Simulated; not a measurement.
Starting structure for the (20-23) surface of hcp Cd in its 1x1 cell, outermost plane spacing 0.18 Å in the ideal cut.

```
CELL_PARAMETERS angstrom
      3.03503     0.00000     0.00000
     -1.51751    13.88208     0.00000
      0.00000     0.00000    26.00000
ATOMIC_POSITIONS crystal
  Cd 0.80130 0.60259 0.30933
  Cd 0.92182 0.84363 0.31626
  Cd 0.52441 0.04882 0.35093
  Cd 0.64493 0.28986 0.35786
  Cd 0.24752 0.49505 0.39253
  Cd 0.36804 0.73608 0.39947
  Cd 0.97064 0.94127 0.43413
  Cd 0.09116 0.18231 0.44107
  Cd 0.69375 0.38750 0.47573
  Cd 0.81427 0.62854 0.48267
  Cd 0.41686 0.83373 0.51733
  Cd 0.53738 0.07476 0.52427
  Cd 0.13998 0.27995 0.55893
  Cd 0.26050 0.52099 0.56587
  Cd 0.86309 0.72618 0.60053
  Cd 0.98361 0.96722 0.60747
  Cd 0.58620 0.17241 0.64214
  Cd 0.70672 0.41344 0.64907
  Cd 0.30932 0.61863 0.68374
  Cd 0.42983 0.85967 0.69067
```

The numbers are results of PBE (plane waves to 420 eV, PAW), not measurements.

Slab: 20 atoms, 9.9 Å thick at the start (thin: gaps and levels are the slab's own); k 12x3x1, smearing 0.1 eV, dipole-corrected; all atoms relaxed; held to the part of the start's symmetry that mesh and held atoms allow; no spin, no spin-orbit, no U.

Task: Which atoms move most when this structure relaxes, how far, and what energy is gained?

Result: the energy falls by 0.82 eV. The whole film rearranges, its middle included, so no bulk-like core is left: the moves and the energy are those of this thin film, not of the surface of a thick crystal. Moves over a fifth of the largest (Å, atoms counted from 1):

| atom | Δx | Δy | Δz |
|---|---|---|---|
| Cd6 | 0.01 | 0.52 | 0.92 |
| Cd15 | -0.01 | -0.52 | -0.92 |
| Cd10 | 0.01 | -0.59 | -0.86 |
| Cd11 | -0.01 | 0.59 | 0.86 |
| Cd5 | 0.01 | -0.35 | -0.94 |
| Cd16 | -0.01 | 0.35 | 0.94 |
| Cd1 | 0.01 | 0.78 | 0.54 |
| Cd20 | -0.01 | -0.78 | -0.54 |
| Cd2 | 0.01 | 0.43 | 0.50 |
| Cd19 | -0.01 | -0.43 | -0.50 |
| Cd7 | 0.00 | 0.33 | 0.50 |
| Cd14 | 0.00 | -0.33 | -0.50 |
| Cd4 | 0.01 | -0.13 | -0.54 |
| Cd17 | -0.01 | 0.13 | 0.54 |
| Cd9 | 0.00 | -0.27 | -0.42 |
| Cd12 | 0.00 | 0.27 | 0.42 |
| Cd3 | 0.01 | 0.21 | -0.09 |
| Cd18 | -0.01 | -0.21 | 0.09 |

Path of the relaxation:

```
step  E − E_final (eV)  largest force component (eV/Å)
----  ----------------  ------------------------------
1                0.821                           0.225
3                0.451                           0.093
5                0.239                           0.101
7                0.080                           0.074
8                0.034                           0.074
10               0.002                           0.017
12               0.001                           0.032
14               0.000                           0.004
```
